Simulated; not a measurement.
Adsorption energy and surface dipole of N on the 1x1 (111) surface of fcc Au (the real clean face reconstructs), one in a 2x2 cell, started at the site 'bridge Au-Au (span 2.9 Å)', worked from the runs' numbers; total energies count from the potentials' own zero.

Calculation: PBE (plane waves to 420 eV, PAW).

Set-up: 17 atoms, 7.2 Å thick at the start under the adsorbate (thin: gaps and levels are the slab's own); mesh 6x6x1; 0.1 eV smearing; dipole correction on; 8 atoms held, the rest relaxed; start symmetry kept, larger cells not searched; spin-polarised, no spin-orbit, no U, no dispersion correction. The starting moment vanished. At the end it is bonded to 3 Au. In PBE it is, or lies within 0.03 eV of, the lowest of the starts that converged.

```tsv
quantity	value
slab with the adsorbate	-210767.923 eV
clean slab, same cell and mesh	-210386.462 eV
reference, ½ N2(g)	-384.013 eV
area of the cell	29.93 Å²
change of the step from the bottom to the top vacuum level	0.518 eV
```

Question: What is the adsorption energy against this reference?

Answer: E(slab + adsorbate) − E(slab) − E(reference) = 2.55 eV, so in this state the adsorbate is less stable than in the reference, at a coverage of 3.34 a nm².
